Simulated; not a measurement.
# BaTiO3: response to strain

Start from BaTiO$_{3}$ in the cubic perovskite structure (space group Pm-3m, No. 221; a = 4.0192 Å). Axes: x, y, z lie along the cube axes.

Strains are applied to the cell and any free atomic positions relax.

Computed with PBE, without spin-orbit coupling.

Notes on the quantities. energy relative to the base: free energy F; pressure: mean of the normal stresses, compression positive.

```
variant                      energy relative to the base  band gap  pressure  volume per atom
---------------------------  ---------------------------  --------  --------  ---------------
base                                          0 meV/atom   1.78 eV  0.00 GPa         12.99 Å³
tensor shear ε_xy = +1.33 %                +3.4 meV/atom   1.71 eV  0.07 GPa         12.98 Å³
tensor shear ε_xy = +2.00 %                +7.7 meV/atom   1.68 eV  0.15 GPa         12.98 Å³
tensor shear ε_xy = +0.33 %                +0.2 meV/atom   1.77 eV  0.01 GPa         12.99 Å³
tensor shear ε_xy = +0.67 %                +0.8 meV/atom   1.75 eV  0.02 GPa         12.99 Å³
tensor shear ε_xy = +1.67 %                +5.4 meV/atom   1.70 eV  0.10 GPa         12.98 Å³
tensor shear ε_xy = +1.00 %                +1.9 meV/atom   1.73 eV  0.04 GPa         12.98 Å³
```

Stability against distortions was not tested. The final runs are not spin-polarised. Many cubic perovskites are stable only at high temperature; tilts and polar distortions were not tested. This is not the structure that BaTiO3 has at room temperature and ambient pressure.
